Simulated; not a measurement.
# A computed series for Cs2SnI6: response to strain

Consider Cs₂SnI₆ (space group Fm-3m, No. 225; a = 11.550 Å). Axes: x, y, z lie along the cube axes.

Strains are applied to the cell and any free atomic positions relax; under biaxial strain the out-of-plane vector relaxes too.

Computed with PBEsol (PAW; 420 eV plane waves; without spin-orbit coupling).

Notes on the quantities. pressure: mean of the normal stresses, compression positive.

```tsv
change	volume per atom	space group	pressure
base	42.80 Å³	Fm-3m (No. 225)	0.0 GPa
biaxial strain −3.47 %, plane normal [001], relaxed out of plane	41.37 Å³	I4/mmm (No. 139)	0.5 GPa
biaxial strain −0.38 %, plane normal [001], relaxed out of plane	42.68 Å³	I4/mmm (No. 139)	0.0 GPa
isotropic strain −1.95 %	40.35 Å³	Fm-3m (No. 225)	0.8 GPa
isotropic strain −0.24 %	42.50 Å³	Fm-3m (No. 225)	0.1 GPa
isotropic strain +5.47 %	50.22 Å³	Fm-3m (No. 225)	-0.9 GPa
uniaxial strain ε_xx = +5.81 %	45.29 Å³	I4/mmm (No. 139)	-0.5 GPa
```

Stability against distortions was not tested. The final runs are not spin-polarised.
